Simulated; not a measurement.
GaGeO3 (model structure, started from the LiNbO3 type, R3c, No. 161, 10 atoms in the cell) was calculated with HSE06 (PAW).

Input file:

Input:
```yaml
crystal:
  lattice:
    - [2.5711695584, 1.48446526, 4.6317429346]
    - [-2.5711695584, 1.48446526, 4.6317429346]
    - [0.0, -2.9689310501, 4.6317427647]
  atoms:
    - { symbol: Ga, position: [0.7114993565, 0.7114993565, 0.7114993565] }
    - { symbol: Ga, position: [0.2114993565, 0.2114993565, 0.2114993565] }
    - { symbol: Ge, position: [0.0018194604, 0.0018194604, 0.0018194604] }
    - { symbol: Ge, position: [0.5018194604, 0.5018194604, 0.5018194604] }
    - { symbol: O, position: [0.3126627029, 0.5926037033, 0.9143147769] }
    - { symbol: O, position: [0.5926037033, 0.9143147769, 0.3126627029] }
    - { symbol: O, position: [0.9143147769, 0.3126627029, 0.5926037033] }
    - { symbol: O, position: [0.4143147769, 0.0926037033, 0.8126627029] }
    - { symbol: O, position: [0.8126627029, 0.4143147769, 0.0926037033] }
    - { symbol: O, position: [0.0926037033, 0.8126627029, 0.4143147769] }
basis:
  ecutwfc: 460
  ecutrho_ratio: 4
  xc_grid: 2
kpoints:
  mp_grid: { grid: [6, 6, 6] }
hamiltonian:
  xc: hse06
  dispersion: none
  pseudopotentials: { kind: paw }
scf:
  occupations: { method: fermi_dirac, width: 0.05 }
  convergence: { dr2_threshold: 0.000000001 }
output:
  forces: true
  stress: true
  eigenvalues: true
```

The run printed, among other lines:

```
WARN output.stress: scf.exx.energy_threshold = 1e-6 eV is looser than the 1e-7 eV advised for a stress under a hybrid functional (1e-8 eV for each atom of the …
Crystal: 10 atoms, lattice volume = 106.071 Å³
Basis set: ecut = 460 eV, 2339 PW (Γ), exchange–correlation on 80×80×80 points (8 copies of the dense FFT grid, shifted against one another)
Bands: 55, of which v1, the nominal top of the filled ones, is band 45 counted from 1 (44 counted from 0)
Symmetry: 6 space group operations
Space group: R3c (ITA 161), of the structure as read, at distance tolerance 4.7e-5 Å
k-points: 32 of 216 (time reversal used)
SCF iter   1: F=—  HF=-19559.256823 eV  |F-HF|=—  |Δ(HF+E_count)|=         —  Δρ=5.53e-3  dr2=2.06e-2
SCF iter   2: F=—  HF=-19559.253568 eV  |F-HF|=—  |Δ(HF+E_count)|=   3.26e-3  Δρ=2.35e-3  dr2=3.46e-3
  ...
SCF 1 converged in 11 iterations: F = -19559.253446 eV  dr2 = 5.46e-10
Crystal: 10 atoms, lattice volume = 106.071 Å³
Initial density: handed on by an earlier stage of this run
Crystal: 10 atoms, lattice volume = 106.071 Å³
SCF iter   8: F=—  HF=-19559.848663 eV  |F-HF|=—  |Δ(HF+E_count)|=  2.18e-11  Δρ=8.64e-8  dr2=4.29e-10
SCF iter   9: F=-19559.848663 eV  HF=-19559.848663 eV  |F-HF|=1.93e-10  |Δ(HF+E_count)|=   4.77e-9  Δρ=6.24e-7  dr2=2.43e-10
SCF 3 converged in 9 iterations: F = -19559.848663 eV  dr2 = 2.43e-10
Free energy (F): -19559.848662 eV
Internal energy: -19559.830275 eV  (E = F + TS)
E sigma→0 (E₀):  -19559.839469 eV
Fermi energy:    11.941007 eV
--- Forces (eV/Å), atoms counted from 1 ---
  atom   1  Ga     0.00000000    -0.00000000     0.01133458
  atom   2  Ga     0.00000000    -0.00000000     0.01133458
  atom   3  Ge     0.00000000    -0.00000000     0.05514665
  atom   4  Ge     0.00000000    -0.00000000     0.05514665
  atom   5  O     -0.03175905    -0.06526794    -0.02215081
  atom   6  O     -0.04064417     0.06013811    -0.02215081
  atom   7  O      0.07240322     0.00512983    -0.02215081
  atom   8  O      0.04064417     0.06013811    -0.02215081
  atom   9  O     -0.07240322     0.00512983    -0.02215081
  atom  10  O      0.03175905    -0.06526794    -0.02215081
--- Stress (GPa, compression-positive) ---
       -1.747613       0.000000       0.000000
        0.000000      -1.747613      -0.000000
       -0.000000      -0.000000      -1.064631
  P = ⅓ Tr σ = -1.5200 GPa (-15.200 kbar)
```

The PAW data were made under PBE.

Note: the run warned that the count of filled bands differs between k points. Note: HSE06 gives no gap here: on this mesh the bands overlap by 0.41 eV. Note: the run was made without spin polarisation, so magnetic states weren't tried. Note: the relaxation could raise the start's symmetry but not lower it, so the cell can be a saddle point. Note: cell and atoms aren't relaxed at this level (largest force component 0.07 eV/Å, pressure -1.5 GPa).

The result took around 9 core-minutes (rough).

A model structure was made by putting elements into a prototype or built by hand; it is no filed structure, need not be a known phase, and can be a saddle point held by its symmetry.
